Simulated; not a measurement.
Band offset of AlSb/MgTe (110) on GaSb by the potential line-up, from a (110) superlattice of 7 layers of AlSb and 7 of MgTe (both in the zinc blende type), in-plane lattice that of GaSb; the cell holds Al7Sb7Mg7Te7 (MgTe held in this type, which need not be the stable form); the substrate's cell, relaxed on its own mesh, departs from cubic by 0.3 %. Offsets are the edge of MgTe less that of AlSb.

Level of theory: PBE (plane waves to 420 eV, PAW). Spin–orbit coupling is left out; with elements this heavy it can move edges by tenths of an eV. Its k-point mesh 6×4×1, Fermi–Dirac width 0.01 eV.

| quantity (eV) | AlSb | MgTe |
|---|---|---|
| valence edge over the bulk's mean potential (PBE) | 1.803 | 0.076 |
| conduction edge over the same (PBE) | 3.022 | 2.256 |

In the superlattice the mean electrostatic potential energy in MgTe lies +0.803 eV against that in AlSb (PBE).

### Question
Work out the offsets.

### Answer
Valence: 0.076 − (1.803) + (+0.803) = -0.924 eV. Conduction: 2.256 − (3.022) + (+0.803) = +0.037 eV.
